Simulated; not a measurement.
Take a 16-atom supercell of Si in the diamond structure (space group Fd-3m, No. 227; a = 5.470 Å) at its relaxed geometry as the base.

The values are results of an electronic-structure code, PBE, PAW, cutoff 420 eV, without spin-orbit coupling, earlier PAW set, not measurements.

Base values:

The pressure is 0.0 GPa.

It is then changed as follows: one H atom is added in an open site, starting 2.23 Å from the nearest host atom, atoms relaxed at fixed cell, starting from a slightly rattled geometry.

**Question.** Estimate the effect on the pressure, final site of the added atom and largest displacement of a host atom from its site in the perfect cell.

**Answer.** The pressure goes from zero to 0.3 GPa; the final site of the added atom comes out as 1 Si at 1.76 Å; the largest displacement of a host atom from its site in the perfect cell comes out as 0.04 Å.

Other magnetic orders, which the real material may have, were not ruled out. The cell is small, so the values are those of an ordered compound at a high defect concentration; dilute-limit values will differ. The mesh was chosen for an insulator and is coarse for the gapless case. Seeded moments were not kept for H interstitial (started 2.23 Å from the nearest host atom). The defect cell is spin-polarised and ends with 0.0 μB.
